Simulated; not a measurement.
Cr_Ca+V_O (rock-salt CaO host)

Method: PBE, PAW (plane waves to 420 eV). A supercell of 64 sites (2×2×2 repeats of a cell of 8 atoms) was used; the energies come from a 2×2×2 shifted sampling of its zone. Sites at the start: the Ca site; O 2.42 Å away. Energies of charged states are corrected for periodic images (point charge plus alignment at distant sites). Dielectric constants: PBE linear response of the host. Host gap at this level: 3.66 eV. Finite-size and sampling errors can reach tenths of an eV here. Levels are measured in PBE's own, too narrow, gap. Spin–orbit coupling is left out, and no Hubbard U is applied to the open shells. Each state is the lowest found from its start.

Formation energies E_f are given with the Fermi level at the valence-band maximum. Chemical conditions: O-rich (Δμ(Ca) = -5.89 eV, Δμ(O) = 0.00 eV, Δμ(Cr) = -5.71 eV, bounded by CrO2 (P4_2/mnm); only phases computed here count, gases as isolated molecules at 0 K). Reference phases: Ca: fcc Ca, Cr: bcc Cr, antiferromagnetic, O: O2 molecule in a box.

The name describes the start; the neighbours show where the atoms ended.

Charges with a result: +2, +1, 0, −1. Others weren't obtained, and one of them could lie lower, also by skipping a charge.

```tsv
charge	moment (μB)	point group	largest move off a lattice site (Å)	neighbours of the last Cr atom of the defect at the end (Å)	image correction with alignment (eV)	E_f, O-rich (eV)	above the lowest spin state (eV)
+2	4.0	C4v	0.27	O 2.15, O 2.15, O 2.15, O 2.15, O 2.18	0.30	5.02	0.00
+2†	not spin-polarised	–	0.41	O 1.87, O 1.87, O 2.01, O 2.56, O 2.57	0.33	–	2.17
+1	3.0	C4v	0.23	O 2.18, O 2.18, O 2.18, O 2.18, O 2.46	0.00	6.88	0.00
+1	3.0	C4v	0.23	O 2.18, O 2.18, O 2.18, O 2.18, O 2.46	0.00	6.88	0.00
0	4.0	C2v	0.13	O 2.28, O 2.28, O 2.34, O 2.54, O 2.54	0.00	9.87	0.00
0†	not spin-polarised	–	0.13	O 2.29, O 2.29, O 2.29, O 2.29, O 2.48	0.00	11.85	1.97
−1	5.0	Cs	0.56	O 2.29, O 2.29, O 2.87, O 2.87	0.22	13.41	0.00
−1	5.0	Cs	0.56	O 2.29, O 2.29, O 2.87, O 2.88	0.22	13.41	0.00
```

† A state of higher energy that isn't settled.

Point groups are those of the whole cell at tolerances of 0.03 and 0.1 Å ("near" where only the looser one holds); none is given for unsettled states.

Starting moments that weren't kept: charge +1 began with 5 μB and ended with 3.0; charge +1 began with 1 μB and ended with 3.0; charge −1 began with 3 μB and ended with 5.0; charge −1 began with 1 μB and ended with 5.0.

Transition levels above the valence-band maximum: ε(+2/+1) = 1.86 eV; ε(+1/0) = 2.99 eV; ε(0/−1) = 3.53 eV. On the lower envelope of the bound states, inside the gap: (+2/+1) at 1.86 eV; (+1/0) at 2.99 eV; (0/−1) at 3.53 eV.

Flagged in the runs: a strain field that reaches the edge of the cell.

All states together cost very roughly 8 core-hours.
